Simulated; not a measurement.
# H on the 1x1 (111) surface of rock-salt TiN (cut with top plane Ti), one in a 1x1 cell, started at the site 'bridge Ti-Ti (span 3.0 Å)'

Host crystal: rock-salt TiN, a metal or without a clear band gap (PBE).

All values below come from PBE (plane waves to 420 eV, PAW).

Slab: 8 atoms, 7.2 Å thick at the start under the adsorbate (thin: gaps and levels are the slab's own); k 10x10x1, smearing 0.1 eV, dipole-corrected; 3 atoms held, the rest relaxed; held to the start's symmetry, so lower structures may exist; no spin, no spin-orbit, no U, no dispersion correction. At the end it is bonded to 3 Ti. In PBE it is, or lies within 0.03 eV of, the lowest of the starts that converged.

The adsorption energy against ½ H2(g) comes out as -29.7 kcal/mol. The work function of the top face is 4.16 eV and the change of the work function comes out as -0.48 eV. The change of the step from the bottom to the top vacuum level, against the clean slab is -0.48 eV, the energy released by relaxation is 0.44 eV and the height of the binding atom over the mean of the host atoms within 0.3 Å of the top one is 0.985 Å. The nearest shells of host atoms around the binding atom, each distance given once, are Ti at 1.99 Å (three atoms), N at 2.74 Å, Ti at 3.33 Å. The largest move of a host atom is 0.02 Å, the note is in the relaxation the adsorbate left its starting site by 0.9 Å and the cost is around 80 core-seconds (rough).

A negative adsorption energy means that the adsorbate is more stable on the surface than in its reference.
